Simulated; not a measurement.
Structure of amorphous Hf21O40 on rock-salt TiN (001) (periodic cell): Atoms 1 to 72 are the crystal's; the lateral cell is the crystal's, and c was relaxed. No test for moments was run.

```yaml
crystal:
  lattice:
    - [9.00904, 0.00000, 0.00000]
    - [0.00000, 9.00904, 0.00000]
    - [0.00000, 0.00000, 18.53733]
  atoms:
    - { symbol: N, position: [0.01233, 0.98216, 0.00014] }
    - { symbol: N, position: [0.01042, 0.31456, 0.00495] }
    - { symbol: N, position: [0.01203, 0.65229, 0.00797] }
    - { symbol: N, position: [0.34444, 0.98233, 0.01426] }
    - { symbol: N, position: [0.34087, 0.31768, 0.00434] }
    - { symbol: N, position: [0.34677, 0.64871, 0.00798] }
    - { symbol: N, position: [0.67189, 0.98180, 0.99787] }
    - { symbol: N, position: [0.67649, 0.31721, 0.00754] }
    - { symbol: N, position: [0.67246, 0.65030, 0.99624] }
    - { symbol: N, position: [0.17683, 0.14897, 0.12119] }
    - { symbol: N, position: [0.17758, 0.48307, 0.12170] }
    - { symbol: N, position: [0.17837, 0.81590, 0.12316] }
    - { symbol: N, position: [0.51086, 0.14922, 0.12398] }
    - { symbol: N, position: [0.51163, 0.48319, 0.12083] }
    - { symbol: N, position: [0.51186, 0.81591, 0.12167] }
    - { symbol: N, position: [0.84457, 0.14917, 0.12094] }
    - { symbol: N, position: [0.84524, 0.48331, 0.12187] }
    - { symbol: N, position: [0.84395, 0.81644, 0.11914] }
    - { symbol: N, position: [0.01115, 0.98224, 0.23500] }
    - { symbol: N, position: [0.01063, 0.31650, 0.23476] }
    - { symbol: N, position: [0.01086, 0.64926, 0.23687] }
    - { symbol: N, position: [0.34544, 0.98244, 0.23923] }
    - { symbol: N, position: [0.34563, 0.31560, 0.23546] }
    - { symbol: N, position: [0.34486, 0.64934, 0.23688] }
    - { symbol: N, position: [0.67866, 0.98256, 0.23546] }
    - { symbol: N, position: [0.67945, 0.31535, 0.23752] }
    - { symbol: N, position: [0.67995, 0.64841, 0.23347] }
    - { symbol: N, position: [0.18030, 0.14994, 0.34849] }
    - { symbol: N, position: [0.17981, 0.48218, 0.35210] }
    - { symbol: N, position: [0.17837, 0.81871, 0.35845] }
    - { symbol: N, position: [0.50740, 0.14944, 0.36480] }
    - { symbol: N, position: [0.51270, 0.47893, 0.34820] }
    - { symbol: N, position: [0.51332, 0.81598, 0.35376] }
    - { symbol: N, position: [0.84553, 0.14805, 0.35153] }
    - { symbol: N, position: [0.84672, 0.48015, 0.35602] }
    - { symbol: N, position: [0.84559, 0.81560, 0.34767] }
    - { symbol: Ti, position: [0.18286, 0.14164, 0.01460] }
    - { symbol: Ti, position: [0.17703, 0.49642, 0.01011] }
    - { symbol: Ti, position: [0.18633, 0.81243, 0.00940] }
    - { symbol: Ti, position: [0.50846, 0.14855, 0.01180] }
    - { symbol: Ti, position: [0.51380, 0.48047, 0.01361] }
    - { symbol: Ti, position: [0.50210, 0.81852, 0.01274] }
    - { symbol: Ti, position: [0.83107, 0.15357, 0.01022] }
    - { symbol: Ti, position: [0.84383, 0.48889, 0.00987] }
    - { symbol: Ti, position: [0.84581, 0.81166, 0.00812] }
    - { symbol: Ti, position: [0.01047, 0.97957, 0.11933] }
    - { symbol: Ti, position: [0.00831, 0.31782, 0.11821] }
    - { symbol: Ti, position: [0.01233, 0.65064, 0.12393] }
    - { symbol: Ti, position: [0.34482, 0.98145, 0.12728] }
    - { symbol: Ti, position: [0.34455, 0.31618, 0.11934] }
    - { symbol: Ti, position: [0.34319, 0.64994, 0.12372] }
    - { symbol: Ti, position: [0.67668, 0.98543, 0.11777] }
    - { symbol: Ti, position: [0.67892, 0.31547, 0.12426] }
    - { symbol: Ti, position: [0.68099, 0.64932, 0.11714] }
    - { symbol: Ti, position: [0.17561, 0.15006, 0.23340] }
    - { symbol: Ti, position: [0.17888, 0.48172, 0.23875] }
    - { symbol: Ti, position: [0.17640, 0.81609, 0.23847] }
    - { symbol: Ti, position: [0.51441, 0.14880, 0.23743] }
    - { symbol: Ti, position: [0.51364, 0.48291, 0.23357] }
    - { symbol: Ti, position: [0.51532, 0.81324, 0.23966] }
    - { symbol: Ti, position: [0.84542, 0.14793, 0.23514] }
    - { symbol: Ti, position: [0.84431, 0.48289, 0.23788] }
    - { symbol: Ti, position: [0.84344, 0.81698, 0.23376] }
    - { symbol: Ti, position: [0.00901, 0.98798, 0.34776] }
    - { symbol: Ti, position: [0.01360, 0.30731, 0.34756] }
    - { symbol: Ti, position: [0.00551, 0.65329, 0.34787] }
    - { symbol: Ti, position: [0.34146, 0.99042, 0.34593] }
    - { symbol: Ti, position: [0.34908, 0.31308, 0.34351] }
    - { symbol: Ti, position: [0.35435, 0.64156, 0.34689] }
    - { symbol: Ti, position: [0.68762, 0.97961, 0.34904] }
    - { symbol: Ti, position: [0.67634, 0.31497, 0.34926] }
    - { symbol: Ti, position: [0.68124, 0.64388, 0.34698] }
    - { symbol: Hf, position: [0.86549, 0.12679, 0.51102] }
    - { symbol: Hf, position: [0.01685, 0.86718, 0.67994] }
    - { symbol: Hf, position: [0.07589, 0.59749, 0.80762] }
    - { symbol: Hf, position: [0.98205, 0.32388, 0.89335] }
    - { symbol: Hf, position: [0.53409, 0.79252, 0.46842] }
    - { symbol: Hf, position: [0.64808, 0.68402, 0.66365] }
    - { symbol: Hf, position: [0.67999, 0.64211, 0.87764] }
    - { symbol: Hf, position: [0.33420, 0.82635, 0.80049] }
    - { symbol: Hf, position: [0.33127, 0.36069, 0.61239] }
    - { symbol: Hf, position: [0.58294, 0.37399, 0.75633] }
    - { symbol: Hf, position: [0.37136, 0.92360, 0.62301] }
    - { symbol: Hf, position: [0.96387, 0.43253, 0.65537] }
    - { symbol: Hf, position: [0.76777, 0.09698, 0.68120] }
    - { symbol: Hf, position: [0.16034, 0.82650, 0.47673] }
    - { symbol: Hf, position: [0.65517, 0.01632, 0.87560] }
    - { symbol: Hf, position: [0.01897, 0.95635, 0.88449] }
    - { symbol: Hf, position: [0.16192, 0.18455, 0.75291] }
    - { symbol: Hf, position: [0.19173, 0.46865, 0.46767] }
    - { symbol: Hf, position: [0.51969, 0.15439, 0.49653] }
    - { symbol: Hf, position: [0.83502, 0.48207, 0.49090] }
    - { symbol: Hf, position: [0.35702, 0.32206, 0.88899] }
    - { symbol: O, position: [0.24317, 0.97837, 0.71837] }
    - { symbol: O, position: [0.21212, 0.83686, 0.89842] }
    - { symbol: O, position: [0.17426, 0.83400, 0.59490] }
    - { symbol: O, position: [0.14300, 0.27378, 0.65667] }
    - { symbol: O, position: [0.85069, 0.13748, 0.88805] }
    - { symbol: O, position: [0.78404, 0.85607, 0.68876] }
    - { symbol: O, position: [0.80388, 0.57837, 0.59845] }
    - { symbol: O, position: [0.54246, 0.44730, 0.86617] }
    - { symbol: O, position: [0.87439, 0.52110, 0.88132] }
    - { symbol: O, position: [0.63493, 0.12118, 0.77200] }
    - { symbol: O, position: [0.39661, 0.14303, 0.60644] }
    - { symbol: O, position: [0.96422, 0.06858, 0.74303] }
    - { symbol: O, position: [0.67478, 0.58782, 0.76439] }
    - { symbol: O, position: [0.28884, 0.62137, 0.78373] }
    - { symbol: O, position: [0.82220, 0.83282, 0.88204] }
    - { symbol: O, position: [0.67695, 0.98422, 0.46475] }
    - { symbol: O, position: [0.47465, 0.82209, 0.71009] }
    - { symbol: O, position: [0.69516, 0.29788, 0.46769] }
    - { symbol: O, position: [0.33509, 0.66001, 0.46515] }
    - { symbol: O, position: [0.15568, 0.15963, 0.86867] }
    - { symbol: O, position: [0.16542, 0.49424, 0.57990] }
    - { symbol: O, position: [0.17111, 0.46562, 0.89287] }
    - { symbol: O, position: [0.88956, 0.31911, 0.57084] }
    - { symbol: O, position: [0.93704, 0.02629, 0.60500] }
    - { symbol: O, position: [0.01160, 0.63445, 0.70011] }
    - { symbol: O, position: [0.37128, 0.33615, 0.50252] }
    - { symbol: O, position: [0.36521, 0.96301, 0.49348] }
    - { symbol: O, position: [0.52897, 0.78029, 0.58053] }
    - { symbol: O, position: [0.03322, 0.37909, 0.77402] }
    - { symbol: O, position: [0.47807, 0.13562, 0.89804] }
    - { symbol: O, position: [0.36524, 0.28907, 0.77078] }
    - { symbol: O, position: [0.01226, 0.32236, 0.45834] }
    - { symbol: O, position: [0.52655, 0.82069, 0.86251] }
    - { symbol: O, position: [0.66768, 0.12069, 0.58273] }
    - { symbol: O, position: [0.01428, 0.98789, 0.46305] }
    - { symbol: O, position: [0.77802, 0.32475, 0.70307] }
    - { symbol: O, position: [0.50049, 0.46879, 0.66315] }
    - { symbol: O, position: [0.02066, 0.63763, 0.46873] }
    - { symbol: O, position: [0.06309, 0.82297, 0.79129] }
    - { symbol: O, position: [0.68174, 0.63193, 0.46146] }
```

Computed with PBE, scalar-relativistic without spin-orbit coupling (plane waves to 420 eV, PAW).

The film was packed at random, melted and quenched on the CHGNet potential while the crystal's atoms were held, annealed with the faces free, and all was then relaxed with DFT. O and N atoms were pushed apart under 1.9 Å during the dynamics, to hinder bonds among them. The hot cell started wider than the set density and was brought back towards it in steps. It is the lowest in DFT energy of 8 quenches. It is a model cell: composition and starting density were chosen by hand. No dispersion term was used.

Cut-offs for bonds: N-N 1.70 Å, N-Ti 2.48 Å, N-Hf 2.71 Å, N-O 1.64 Å, Ti-Ti 3.12 Å, Ti-Hf 3.23 Å, Ti-O 2.49 Å, Hf-Hf 3.34 Å, Hf-O 2.60 Å, O-O 1.58 Å. Two cations that share two anions don't count as bonded, nor two that share one unless they lie closer than Ti-Ti 3.04 Å, Ti-Hf 3.15 Å, Hf-Hf 3.25 Å.

Q: Which bonds join crystal and film, and how many per nm² of interface (two interfaces a cell)?

A: Ti-O: 13 (8.0 per nm²), N-Hf: 10 (6.2 per nm²), Ti-Hf: 2 (1.2 per nm²).

Q: Give the coordination and bond lengths of the film's atoms.

A: 
```
Item                                                                                                            Value
---------------------------------  ----------------------------------------------------------------------------------
Mean coordination of Hf by anions  6.19 (1 with 5, 15 with 6, 5 with 7); 2 close contacts or bonds to cations besides
Mean coordination of O                                                          3.33 (1 with 2, 25 with 3, 14 with 4)
Mean Hf-O bond                                                                  2.140 Å (spread 0.105 Å, 120 counted)
Bond angle at Hf                                                                            mean 103.0°, spread 30.0°
Bond angle at O                                                                             mean 112.6°, spread 21.9°
```
